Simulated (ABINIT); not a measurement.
**Several settings converged on CdSe (R3m, 2 atoms in the cell)**

```yaml
crystal:
  lattice:
    - [0.00000, 3.04013, 3.04013]
    - [3.04013, 0.00000, 3.04013]
    - [3.04013, 3.04013, 0.00000]
  atoms:
    - { symbol: Cd, position: [0.00475, 0.00475, 0.00475] }
    - { symbol: Se, position: [0.25000, 0.25000, 0.25000] }
```

Base method: LDA (PW92), PAW (JTH v2.0 LDA PAW) (plane waves; ABINIT).

Base settings: pseudos = [Cd.LDA_PW-JTH.xml, Se.LDA_PW-JTH.xml]; ecut = 40 Ry; pawecutdg = 80 Ry; pawxcdev = 0; ixc = 7; occopt = 3; tsmear = 0.00036749 Ha; ngkpt = 4 4 4; nshiftk = 1; shiftk = 0 0 0.

The count of work is k-points × plane waves × bands × iterations; it is no time. Core times come from one kind of shared machine, to one figure; runs under 30 s give none.

**Shifted k-point meshes**

In this ladder: shiftk = 0.5 0.5 0.5.

Only quantities that move along the ladder and can be compared are tabulated.

| ngkpt | free energy less the last step's (meV/atom) | pressure (GPa) | largest difference of a force vector from the last step's (eV/Å) | count of work / last | core time / last (rough) |
|---|---|---|---|---|---|
| 2 2 2 | 16.54 | -1.67 | 0.529 | 0.0082 | – |
| 3 3 3 | -0.22 | -1.86 | 0.103 | 0.022 | – |
| 4 4 4 | -0.42 | -1.87 | 0.026 | 0.034 | – |
| 6 6 6 | -0.05 | -1.87 | 0.001 | 0.11 | 0.1 |
| 8 8 8 | 0.00 | -1.87 | 0.000 | 0.26 | 0.3 |
| 10 10 10 | 0.00 | -1.87 | 0.000 | 0.42 | 0.4 |
| 12 12 12 | 0.00 | -1.87 | 0.000 | 0.85 | 1 |
| 13 13 13 | 0.00 | -1.87 | 0.000 | 1.0 | 1 |

Coarsest ngkpt that holds the free energy within 5 meV/atom of the last step, with all finer ones: 3 3 3, at 0.022 of the last step's count of work; the step before is off by 17 meV/atom.

Coarsest ngkpt that holds the forces within 0.02 eV/Å of the last step, with all finer ones: 6 6 6, at 0.11 of the last step's count of work and about 0.1 of the last step's time; the step before is off by 0.026 eV/Å.

Coarsest ngkpt that holds the pressure within 0.05 GPa of the last step, with all finer ones: 3 3 3, at 0.022 of the last step's count of work; the step before is off by 0.20 GPa.

**The width of Fermi-Dirac smearing**

The mesh stays at the base's, so the ladder's end is converged at best in this setting alone.

Only quantities that move along the ladder and can be compared are tabulated.

| tsmear | free energy less the last step's (meV/atom) | pressure (GPa) | largest difference of a force vector from the last step's (eV/Å) |
|---|---|---|---|
| 0.0367493 Ha | -368.43 | 1.48 | 0.013 |
| 0.0183747 Ha | -44.29 | -1.06 | 0.000 |
| 0.00734986 Ha | -5.21 | -1.52 | 0.002 |
| 0.00367493 Ha | -1.09 | -1.60 | 0.001 |
| 0.00073499 Ha | 0.00 | -1.66 | 0.000 |

Widest tsmear that holds the pressure within 0.5 GPa of the last step, with all finer ones: 0.00734986 Ha; the step before is off by 0.60 GPa.

Widest tsmear that holds the free energy within 2 meV/atom: not settled: the last two steps still differ by 1.1 meV/atom, over half the tolerance, so the ladder does not show it.

Widest tsmear that holds the forces within 0.01 eV/Å of the last step, with all finer ones: 0.0183747 Ha; the step before is off by 0.013 eV/Å.

On the base run: the starting cell has typed, rounded lattice constants, without a prior relaxation at this level. Its lattice was rescaled by up to half a per cent. One atom was moved a little off its site on purpose.
